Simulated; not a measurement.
Consider KZnF₃ in the cubic perovskite structure (space group Pm-3m, No. 221; a = 4.1275 Å). Axes: x, y, z lie along the cube axes.

Level of theory: PBE (PAW; 420 eV plane waves; no spin-orbit coupling).

Now apply this change: the cell is stretched by 0.60 % along z with no lateral relaxation, atoms relaxed at fixed cell.

Task: Predict the stress tensor and what it implies for the stiffness.

Result: Stress of the strained cell less that of the base (GPa, compression positive):
```
  -0.28    0.00    0.00
   0.00   -0.28    0.00
   0.00    0.00   -0.67
```

Then −Δσ_ii/ε with ε = 0.0060 gives relaxed-ion elastic constants: C33 ≈ 112 GPa, C13 ≈ 46 GPa and C23 ≈ 46 GPa.

Stability against distortions was not tested. Many cubic perovskites are stable only at high temperature; tilts and polar distortions were not tested.
